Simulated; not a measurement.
**Formation energies phosphides, arsenides and antimonides**

Each is the energy of the compound less that of its elements in their usual solids (graphite, black P, α-B, solid Br, I and Hg) or diatomic gases, per atom. Values in eV/atom.

Plane-wave PAW calculations with the program, its default PAW set, cutoff 420 eV, 500 eV for r2SCAN. The structures are at rest with PBE+D3(BJ); other levels are single points on them. HSE06 runs on coarser k-point meshes, mended by the PBE difference between the two meshes. Some cells are metallic or hold partly filled levels, where a hybrid on a coarse mesh is less sure. Neutral cells; Fermi-Dirac smearing of at most 0.10 eV in the solids, energies taken to zero width. The lattices are those relaxed with PBE+D3(BJ), so at other levels the solids can be strained, which adds to the spread. A dispersion term (D3(BJ), or D4 for r2SCAN) was computed beside these levels and is taken off wherever the name lacks it. The PAW files were made for PBE and serve at the other functionals too. Space groups of crystals are read within 0.01 Å. Nuclei at rest; no vibrational terms. Cells are local rest points, mostly with their start's symmetry. † marks rows with a model cell or a structure that isn't matched here to a measured phase.

```tsv
system	PBE	PBE+D3(BJ)	r2SCAN	r2SCAN+D4	HSE06
AlP (zinc blende)	-0.65	-0.58	-0.77	-0.75	-0.76
GaSi2P (Pmn2₁) †	-0.20	-0.18	-0.24	-0.24	-0.24
AlAs (zinc blende)	-0.49	-0.42	-0.64	-0.62	-0.64
GaP (wurtzite) †	-0.44	-0.41	-0.54	-0.53	-0.53
```

What the rows show:
- PBE+D3(BJ) less PBE: mean 0.05, median 0.05, from 0.02 to 0.08 eV/atom.
- r2SCAN less PBE: mean -0.10, median -0.11, from -0.15 to -0.05 eV/atom.
- r2SCAN+D4 less PBE: mean -0.09, median -0.09, from -0.12 to -0.04 eV/atom.
- HSE06 less PBE: mean -0.10, median -0.10, from -0.14 to -0.04 eV/atom.

The four rows are a draw from the systems computed at all these levels, not a survey.
